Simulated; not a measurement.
Run on Si₃N₄ (Fd-3m, 14 atoms in the cell): relaxation of cell and atoms.

Method of the run: LDA (PW92), PAW files made with PBE (plane waves).

```
CELL_PARAMETERS angstrom
      0.00000     3.94460     3.94460
      3.94460     0.00000     3.94460
      3.94460     3.94460     0.00000
ATOMIC_POSITIONS crystal
  Si 0.12500 0.12500 0.12500
  Si 0.62500 0.12500 0.12500
  Si 0.12500 0.62500 0.12500
  Si 0.12500 0.12500 0.62500
  Si 0.75000 0.75000 0.75000
  Si 0.50000 0.50000 0.50000
  N  0.36260 0.36260 0.36260
  N  0.91220 0.36260 0.36260
  N  0.36260 0.91220 0.36260
  N  0.36260 0.36260 0.91220
  N  0.88740 0.88740 0.88740
  N  0.33780 0.88740 0.88740
  N  0.88740 0.33780 0.88740
  N  0.88740 0.88740 0.33780
```

Reference input (self-consistent single point, DFT, LDA (PW92), plane waves, PAW files made with PBE): basis.ecutwfc = 420 eV; kpoints.mp_grid.grid = 7 7 7; hamiltonian.xc = lda; hamiltonian.pseudopotentials = {kind: paw} (the program's default PAW files); scf.occupations.method = cold; scf.occupations.width = 0.1 eV. This run's input differs from it in these lines:

Input:
```diff
@@ -21,3 +21,3 @@
 basis:
-  ecutwfc: 420.0 eV
+  ecutwfc: 250.0 eV
 kpoints:
@@ -29,2 +29,4 @@
   occupations: { method: cold, width: 0.1 eV }
+relax:
+  cell: {}
 output:
```

Output, abridged:

```
   [... SCF lines of the steps left out ...]
relax step   1: F+E_penalty+E_count = -6651.71517894 eV  Δ(F+E_penalty+E_count) = +0.000e0 eV  max|allowed force component| = 1.454e0 eV/Å  Δτ_max = 0.0000 Å  P = -15.304 GPa  Ω = 122.755 Å³  (8 SCF iters, dr2 threshold 1.00e-7 eV, accepted)
relax step   2: F+E_penalty+E_count = -6653.65550904 eV  Δ(F+E_penalty+E_count) = -1.940e0 eV  max|allowed force component| = 6.962e-1 eV/Å  Δτ_max = 0.0397 Å  P = -4.790 GPa  Ω = 118.462 Å³  energy of the carried Pulay correction = +1.067e0 eV  (6 [...]
   [... lines left out ...]
relax step  11: F+E_penalty+E_count = -6652.92945825 eV  Δ(F+E_penalty+E_count) = -6.066e-3 eV  max|allowed force component| = 1.715e-5 eV/Å  Δτ_max = 0.0000 Å  P = -0.003 GPa  Ω = 114.451 Å³  energy of the carried Pulay correction = +6.060e-3 eV  [...]
relax step  12: F+E_penalty+E_count = -6652.92945825 eV  Δ(F+E_penalty+E_count) = +1.455e-11 eV  max|allowed force component| = 1.528e-5 eV/Å  Δτ_max = 0.0000 Å  P = -0.011 GPa  Ω = 114.451 Å³  stress off target by 1.09e-2 GPa  SCF on the basis [...]
basis re-selected at this cell: Δ(F+E_penalty+E_count) = +1.455e-11 eV, ΔP = -0.008 GPa vs the last step
the relaxation is at rest under the 48 symmetry operations that the run kept from its start: a minimum is not shown …
Stability not checked (fill_not_monotonic)
Free energy (F): -6652.929458 eV
Internal energy: -6652.929458 eV  (E = F + TS)
   [... lines left out ...]
Fermi energy:    12.910549 eV
  cell:  # Å, volume = 114.4511 Å³
   [... lines left out ...]
    - { symbol: N, position: [0.8821713024226192, 0.8821713024226192, 0.8821713024226192] }
    - { symbol: N, position: [0.3534860927321424, 0.8821713024226192, 0.8821713024226192] }
    - { symbol: N, position: [0.8821713024226192, 0.3534860927321424, 0.8821713024226192] }
    - { symbol: N, position: [0.8821713024226192, 0.8821713024226192, 0.3534860927321424] }
```

The run converged. 

Summary of the result:
| Item | Value |
|---|---|
| Free energy E − TS (on the zero of these files) | -6652.9295 eV |
| Top of the valence band (on the code's own zero) | 11.18 eV |
| Gap on the k-point mesh | 3.32 eV |
| Pressure | -0.01 GPa |
| Final cell | a = b = c = 5.4498 Å, α = β = γ = 60.00° |
| Final volume per atom | 8.18 Å³ |
| Relaxation steps | 12 |

The starting cell was generated: these elements placed on a structure prototype, without a prior relaxation; it need not be a known phase or ordering of this composition. The relaxation keeps the symmetry of its start, so its end need not be a minimum. The program's pressure includes its estimate of the finite-basis (Pulay) stress. Without the estimate this run gives -42.46 GPa. The cutoff lies below the one recommended for these files.
